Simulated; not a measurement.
A structure of (CdO)4/(ZnS)4 wurtzite (10-10) superlattice on ZnS (CdO and ZnS held in this type, which need not be the stable form) off equilibrium:

```yaml
crystal:
  lattice:
    - [3.84516, 0.00000, 0.00000]
    - [0.00000, 6.30568, 0.00000]
    - [0.00000, 0.00000, 25.47058]
  atoms:
    - { symbol: Cd, position: [0.00000, 0.00000, 0.00000] }
    - { symbol: O, position: [0.00000, 0.37600, 0.00000] }
    - { symbol: Cd, position: [0.50000, 0.50000, 0.03976] }
    - { symbol: O, position: [0.50000, 0.87600, 0.03976] }
    - { symbol: Cd, position: [0.50000, 0.00000, 0.11927] }
    - { symbol: O, position: [0.50000, 0.37600, 0.11927] }
    - { symbol: Cd, position: [0.00000, 0.50000, 0.15902] }
    - { symbol: O, position: [0.00000, 0.87600, 0.15902] }
    - { symbol: Cd, position: [0.00000, 0.00000, 0.23853] }
    - { symbol: O, position: [0.00000, 0.37600, 0.23853] }
    - { symbol: Cd, position: [0.50000, 0.50000, 0.27829] }
    - { symbol: O, position: [0.50000, 0.87600, 0.27829] }
    - { symbol: Cd, position: [0.50000, 0.00000, 0.35780] }
    - { symbol: O, position: [0.50000, 0.37600, 0.35780] }
    - { symbol: Cd, position: [0.00000, 0.50000, 0.39755] }
    - { symbol: O, position: [0.00000, 0.87600, 0.39755] }
    - { symbol: Zn, position: [0.00000, 0.00000, 0.48088] }
    - { symbol: S, position: [0.00000, 0.37600, 0.48088] }
    - { symbol: Zn, position: [0.50000, 0.50000, 0.52446] }
    - { symbol: S, position: [0.50000, 0.87600, 0.52446] }
    - { symbol: Zn, position: [0.50000, 0.00000, 0.61162] }
    - { symbol: S, position: [0.50000, 0.37600, 0.61162] }
    - { symbol: Zn, position: [0.00000, 0.50000, 0.65520] }
    - { symbol: S, position: [0.00000, 0.87600, 0.65520] }
    - { symbol: Zn, position: [0.00000, 0.00000, 0.74235] }
    - { symbol: S, position: [0.00000, 0.37600, 0.74235] }
    - { symbol: Zn, position: [0.50000, 0.50000, 0.78593] }
    - { symbol: S, position: [0.50000, 0.87600, 0.78593] }
    - { symbol: Zn, position: [0.50000, 0.00000, 0.87309] }
    - { symbol: S, position: [0.50000, 0.37600, 0.87309] }
    - { symbol: Zn, position: [0.00000, 0.50000, 0.91667] }
    - { symbol: S, position: [0.00000, 0.87600, 0.91667] }
```

Calculation: PBE (plane waves to 420 eV, PAW). No spin–orbit coupling. Its k-point mesh 8×5×2, Fermi–Dirac width 0.01 eV.

Problem. What forces act on the atoms (eV/Å, in the order given), and what is the pressure?

Solution. 
```
atom     Fx      Fy      Fz
----  -----  ------  ------
Cd1   0.000   1.142   2.687
O2    0.000   0.287  -0.898
Cd3   0.000   0.139  -0.526
O4    0.000  -0.093  -0.413
Cd5   0.000   0.184   0.475
O6    0.000  -0.184   0.470
Cd7   0.000   0.183  -0.426
O8    0.000  -0.182  -0.489
Cd9   0.000   0.183   0.426
O10   0.000  -0.182   0.489
Cd11  0.000   0.184  -0.475
O12   0.000  -0.184  -0.470
Cd13  0.000   0.139   0.526
O14   0.000  -0.093   0.413
Cd15  0.000   1.142  -2.687
O16   0.000   0.287   0.898
Zn17  0.000  -0.457  -1.167
S18   0.000  -0.983   2.450
Zn19  0.000   0.050   0.062
S20   0.000  -0.093  -0.149
Zn21  0.000   0.059   0.003
S22   0.000  -0.050   0.020
Zn23  0.000   0.044  -0.006
S24   0.000  -0.048  -0.007
Zn25  0.000   0.044   0.006
S26   0.000  -0.048   0.007
Zn27  0.000   0.059  -0.003
S28   0.000  -0.050  -0.020
Zn29  0.000   0.050  -0.062
S30   0.000  -0.093   0.149
Zn31  0.000  -0.457   1.167
S32   0.000  -0.983  -2.450
```

Pressure: -2.35 GPa.
